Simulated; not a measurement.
**Pt, response to strain**

The parent structure is Pt in the fcc (Cu type) structure (space group Fm-3m, No. 225; a = 3.9719 Å; relaxed with 0.1 eV smearing). Axes: x, y, z lie along the cube axes.

Strains are applied to the cell and any free atomic positions relax; under biaxial strain the out-of-plane vector relaxes too.

The values are results of PBE (PAW, no spin-orbit coupling), earlier PAW set, not measurements.

Candidates:
(a) biaxial strain +4.86 %, plane normal [111], relaxed out of plane
(b) isotropic strain +1.23 %
(c) biaxial strain +2.39 %, plane normal [110], relaxed out of plane
(d) uniaxial strain ε_yy = +5.45 %
(e) uniaxial strain ε_xx = +1.04 %

Notes on the quantities. energy relative to the base: free energy F.

### Question
Order them by energy relative to the base, lowest first.

### Answer
(e) uniaxial strain ε_xx = +1.04 % (+1.6 meV/atom), (b) isotropic strain +1.23 % (+16 meV/atom), (c) biaxial strain +2.39 %, plane normal [110], relaxed out of plane (+18 meV/atom), (d) uniaxial strain ε_yy = +5.45 % (+40 meV/atom), (a) biaxial strain +4.86 %, plane normal [111], relaxed out of plane (+59 meV/atom)

A biaxial case was relaxed in a doubled cell and then solved in the primitive one. Whether these cells are dynamically stable was not tested. All final runs are without spin polarisation. Pt lies near a magnetic instability that expansion can trigger; it was not tested.
